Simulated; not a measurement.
Alloy series in VN

The reference is VN in the rock salt structure (space group Fm-3m, No. 225).

```yaml
crystal:
  lattice:
    - [0.00000, 2.05840, 2.05840]
    - [2.05840, 0.00000, 2.05840]
    - [2.05840, 2.05840, 0.00000]
  atoms:
    - { symbol: N, position: [0.00000, 0.00000, 0.00000] }
    - { symbol: V, position: [0.50000, 0.50000, 0.50000] }
```

The other end (x = 1) is SbN in the rock salt structure (space group Fm-3m, No. 225; a hypothetical phase, not in the database extracts checked): 15.46 Å³/atom, gap zero; this end may not be an ambient phase.

Sb replaces a fraction x of V; each row is one arrangement (x, atoms in the cell, starting space group or random), fully relaxed.

The values are results of PBE, without spin-orbit coupling, not measurements.

Candidates:
(a) x(Sb) = 0.5, 8 atoms, I4_1/amd
(b) x(Sb) = 0.5, 4 atoms, P4/mmm
(c) x(Sb) = 0.5, 8 atoms, C2/m
(d) x(Sb) = 0.25, 8 atoms, Cmmm

Notes on the quantities. mixing energy: to 0.01 eV only: unlike meshes or grids; against an end that may be hypothetical.

### Question
Order them by mixing energy, lowest first.

### Answer
(c) x(Sb) = 0.5, 8 atoms, C2/m (+0.14 eV/atom), (d) x(Sb) = 0.25, 8 atoms, Cmmm (+0.31 eV/atom), (a) x(Sb) = 0.5, 8 atoms, I4_1/amd (+0.38 eV/atom), (b) x(Sb) = 0.5, 4 atoms, P4/mmm (+0.41 eV/atom)

The magnetic state is the one reached from the starting moments; the real material's order can differ, and small cells can't hold many antiferromagnetic ones. Each cell is one ordered arrangement of few atoms, which overstates ordering effects compared with a random alloy. With Sb present, leaving out spin-orbit coupling can change the band edges. No phonon test of stability was made. Seeded moments were not kept for the base and x(Sb) = 0.25, 8 atoms, Cmmm. Spin-polarised in the final run: VSbN2 and V3SbN4; the other runs are not. A zero or small gap of SbN can be the functional's error rather than a property of the material.
